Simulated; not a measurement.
Levels about the gap of amorphous Si₄₀O₂₀ (60 atoms in a cell of 1094 Å³, 2.19 g/cm³; zone centre alone, so wide bands show as single levels with stretches between that a denser mesh fills), at the geometry that PBE relaxed, where it gives -1.3 GPa on a denser mesh. The participation number counts the atoms over which a state spreads; weights are charges in smoothed Voronoi cells. The levels come from a single point, so bond lengths are those of that geometry. Method of the levels: PBE, scalar-relativistic without spin-orbit coupling. Sampling: the zone centre alone; Fermi-Dirac width 0.02 eV; no spin polarisation. The usual formal charges leave 120 electrons over, which a Si-rich oxide holds mainly in Si–Si bonds. The two highest filled levels have their largest share on Si atoms with 3 neighbours, so the level spacing at the Fermi energy may involve defect states and needn't be the band gap. The spacing of 0.46 eV is far above the smearing width, but it was read at the zone centre alone, so it is a value of this cell and mesh.

It comes from a melt-quench run on a machine-learned potential (CHGNet), relaxed afterwards by DFT. O atoms were pushed apart under 1.9 Å during the dynamics, to hinder bonds among them. The hot cell started wider than the set density and was brought back towards it in steps. It is the lowest in DFT energy of 2 quenches. It is a model cell: composition and starting density were chosen by hand, and all elements were melted together. No dispersion term was used. A short ab initio anneal came between quench and relaxation. Its density started from a set value of 2.19 and ended at 2.19 g/cm³. The quench (nominally 590 K/ps over its main leg) was far faster than any real one, so the model tends to hold more defects than a real film. One small periodic cell is one sample of the glass; other quenches scatter about these values. The volume was held where the preparation left it, at a PBE pressure of -1.3 GPa (tension). Stress components on the final sampling reach 2.1 GPa. On a 2×2×2 Γ-centred mesh force components of up to 0.36 eV/Å stay, since the relaxation ran on the zone centre alone.

```json
[
 {"E - E(highest filled), eV": "-1.15", "filling": "filled", "participation number": "27.4", "largest on": "Si, 4 neighbours", "weight Si": "0.81", "weight O": "0.19"},
 {"E - E(highest filled), eV": "-0.99", "filling": "filled", "participation number": "24.7", "largest on": "Si, 4 neighbours", "weight Si": "0.87", "weight O": "0.13"},
 {"E - E(highest filled), eV": "-0.91", "filling": "filled", "participation number": "22.0", "largest on": "Si, 4 neighbours", "weight Si": "0.90", "weight O": "0.10"},
 {"E - E(highest filled), eV": "-0.77", "filling": "filled", "participation number": "26.0", "largest on": "Si, 4 neighbours", "weight Si": "0.91", "weight O": "0.09"},
 {"E - E(highest filled), eV": "-0.63", "filling": "filled", "participation number": "23.1", "largest on": "Si, 4 neighbours", "weight Si": "0.90", "weight O": "0.10"},
 {"E - E(highest filled), eV": "-0.14", "filling": "filled", "participation number": "18.4", "largest on": "Si, 3 neighbours", "weight Si": "0.87", "weight O": "0.13"},
 {"E - E(highest filled), eV": "0.00", "filling": "filled", "participation number": "14.3", "largest on": "Si, 3 neighbours", "weight Si": "0.89", "weight O": "0.11"},
 {"E - E(highest filled), eV": "0.46", "filling": "empty", "participation number": "27.5", "largest on": "Si, 4 neighbours", "weight Si": "0.91", "weight O": "0.09"},
 {"E - E(highest filled), eV": "0.77", "filling": "empty", "participation number": "20.1", "largest on": "Si, 4 neighbours", "weight Si": "0.94", "weight O": "0.06"},
 {"E - E(highest filled), eV": "0.86", "filling": "empty", "participation number": "32.5", "largest on": "Si, 4 neighbours", "weight Si": "0.87", "weight O": "0.13"},
 {"E - E(highest filled), eV": "1.17", "filling": "empty", "participation number": "23.5", "largest on": "Si, 4 neighbours", "weight Si": "0.93", "weight O": "0.07"},
 {"E - E(highest filled), eV": "1.34", "filling": "empty", "participation number": "32.6", "largest on": "Si, 4 neighbours", "weight Si": "0.87", "weight O": "0.13"},
 {"E - E(highest filled), eV": "1.35", "filling": "empty", "participation number": "33.4", "largest on": "Si, 4 neighbours", "weight Si": "0.86", "weight O": "0.14"},
 {"E - E(highest filled), eV": "1.47", "filling": "empty", "participation number": "29.9", "largest on": "Si, 4 neighbours", "weight Si": "0.90", "weight O": "0.10"}
]
```

Most localised among these is the filled level at +0.00 eV, which still spreads over some 14 atoms; its largest share is on a Si atom with 3 neighbours (Si 2.33 Å, Si 2.36 Å, Si 2.40 Å).
